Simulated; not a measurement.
A periodic model of molten tantalum oxide (Ta16O39): The frame is taken from the liquid, at a set temperature of 2600 K (mean kinetic temperature of the stretch 2439 K), run with the CHGNet potential and a short-range wall. O atoms were pushed apart under 1.9 Å during the dynamics, to hinder bonds among them. The volume is set by the preparation, not predicted. It is a model cell: composition and starting density were chosen by hand, and all elements were melted together. Formal charges leave 2 electrons over. Levels lie close to the Fermi energy in this frame, and no moments were tried. The stretch lasted under a few ps.

```
Ta16O39
1.0
    9.17257     0.00000     0.00000
    0.00000     9.17257     0.00000
    0.00000     0.00000     9.17257
Ta O
16 39
Cartesian
  8.91500   4.02910   6.75567
  4.07492   8.94395   6.04945
  5.21926   0.33901   0.81894
  4.03468   5.04210   1.32967
  1.36330   6.92372   5.05174
  3.60717   3.57571   6.13171
  8.36058   0.24022   2.60895
  8.17584   0.44587   5.67495
  2.39321   7.76978   8.81509
  0.18313   0.61525   8.52432
  6.25205   3.56756   8.69777
  6.04850   2.17378   3.98322
  5.00459   6.46791   4.79195
  0.47741   3.50562   1.05488
  6.73158   6.90908   8.06880
  8.40598   5.58808   2.99479
  0.55551   1.54739   1.30310
  0.35112   5.13099   5.13205
  4.13432   6.06906   2.82495
  1.61002   3.63134   6.80407
  7.76544   3.09835   5.75866
  2.13924   0.64645   8.34320
  8.23729   2.88036   8.67413
  8.20196   5.33485   7.67266
  7.40476   1.08094   1.11790
  3.65910   1.68185   5.82113
  2.04607   4.36848   1.39496
  6.38916   1.10633   6.20403
  3.08774   5.99626   0.14518
  0.32405   4.01729   2.88942
  5.58633   8.23686   5.03527
  4.86174   1.15388   2.56166
  6.66620   5.75576   3.97109
  1.06505   6.70899   3.23574
  2.68046   8.55376   4.78040
  3.59336   8.41708   0.94738
  7.05718   3.13494   3.07112
  7.91950   7.70627   2.88844
  0.41417   8.02546   0.28352
  8.18263   8.59512   7.44587
  7.04235   0.48288   3.79482
  1.82025   7.61585   6.97534
  6.18674   7.97015   0.28861
  5.60470   6.46942   6.56451
  3.99152   8.06065   7.52138
  5.37626   1.63364   8.58305
  8.59198   7.65666   5.46239
  3.38353   6.11212   5.56251
  5.72684   5.56428   8.81951
  8.19025   4.80313   0.95652
  4.19931   3.46560   4.09088
  5.03962   4.17059   7.04047
  0.02703   1.34343   6.75252
  0.39339   0.93896   3.96793
  5.01812   3.46606   0.99286
```

Computed with PBE, scalar-relativistic without spin-orbit coupling (plane waves to 420 eV, PAW). Sampling: the zone centre alone; Fermi-Dirac width 0.1 eV; no spin polarisation. One k-point is coarse where levels lie close to the Fermi energy, as here: forces can move by some tenths of an eV/Å on a denser mesh.

Task: What static pressure (without the ions' kinetic part) does the frame have on this sampling and cutoff?

Result: 0.25 GPa

Task: Which atoms bear the largest forces, and how large is the r.m.s. force component?

Result: Ta2 (7.58 eV/Å along [-0.09, 0.69, -0.72]), Ta12 (6.69 eV/Å along [-0.88, -0.23, 0.41]), O53 (6.46 eV/Å along [0.70, 0.61, 0.38]), O24 (6.45 eV/Å along [-0.53, 0.78, 0.33]), Ta7 (6.39 eV/Å along [0.81, 0.31, -0.50]), Ta8 (6.12 eV/Å along [-0.56, -0.61, -0.57]), Ta6 (6.00 eV/Å along [-0.51, -0.30, -0.81]), Ta1 (5.81 eV/Å along [0.53, -0.55, -0.65]). The r.m.s. component is 2.13 eV/Å.
